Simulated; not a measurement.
BN: thickness series

The reference is BN in the wurtzite structure (space group P6_3mc, No. 186).

```
BN
1.0
    2.55453     0.00000     0.00000
   -1.27726     2.21229     0.00000
    0.00000     0.00000     4.22457
B N
2 2
Direct
  0.66667   0.33333   0.99991
  0.33333   0.66667   0.49991
  0.66667   0.33333   0.62529
  0.33333   0.66667   0.12529
```

Cartesian axes are those of the cell as printed.

Free-standing slabs (4 atom(s) a layer) normal to the y axis with 15 Å of vacuum; in-plane cell held at bulk.

Levels (PAW): PBE (420 eV, scalar-relativistic without spin-orbit coupling); r2SCAN (500 eV, scalar-relativistic without spin-orbit coupling).

The base cell above is that of PBE; each level relaxes its own structures.

| case | shift of the gap caused by the change, PBE | shift of the gap caused by the change, r2SCAN |
|---|---|---|
| 1 layer | -0.58 eV | -0.53 eV |
| 2 layers | -0.73 eV | -0.72 eV |
| 3 layers | -1.59 eV | -0.79 eV |
| 4 layers | -1.47 eV | -1.46 eV |

Not all slabs stay wurtzite. On relaxation, those of 1 and 2 layers turn into flat, three-coordinated BN sheets at both levels, while those of 4 layers stay buckled and wurtzite-like. At 3 layers the PBE run stopped in the wurtzite-like structure and the r2SCAN run in flat sheets. The difference of about 0.80 eV there thus compares two structures and isn't a measure of the functionals. The wurtzite-like slabs are higher in energy per atom than the flat sheets.

No phonon test of stability was made.
